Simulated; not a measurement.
The reference is HgTe in the zinc blende structure (space group F-43m, No. 216).

```
CELL_PARAMETERS angstrom
      0.00000     3.32533     3.32533
      3.32533     0.00000     3.32533
      3.32533     3.32533     0.00000
ATOMIC_POSITIONS crystal
  Hg 0.00000 0.00000 0.00000
  Te 0.25000 0.25000 0.25000
```

Cartesian axes are those of the cell as printed.

Level of theory: plane-wave PAW DFT at the PBE level (unnamed code 420 eV), scalar-relativistic without spin-orbit coupling.

Base values:

```
Property    Value
--------  -------
Pressure  0.0 GPa
```

It is then changed as follows: tensor shear ε_xy = +1.43 % (engineering shear γ = 0.0286); the atoms relax in the strained cell.

### Question
How does this affect the pressure, largest internal atomic displacement and valley order?

### Answer
The pressure (mean of the normal stresses, compression positive) remains 0.0 GPa; the largest internal atomic displacement comes out as 0.018 Å; the valley order (the lowest conduction-band minima on the path, energy above the VBM, named in the base's zone) is Γ 0.01 eV; L along [1-1-1] 0.56 eV; L along [111] 0.76 eV.

With Hg and Te present, leaving out spin-orbit coupling can change the band edges. No phonon test of stability was made. All final runs are without spin polarisation.
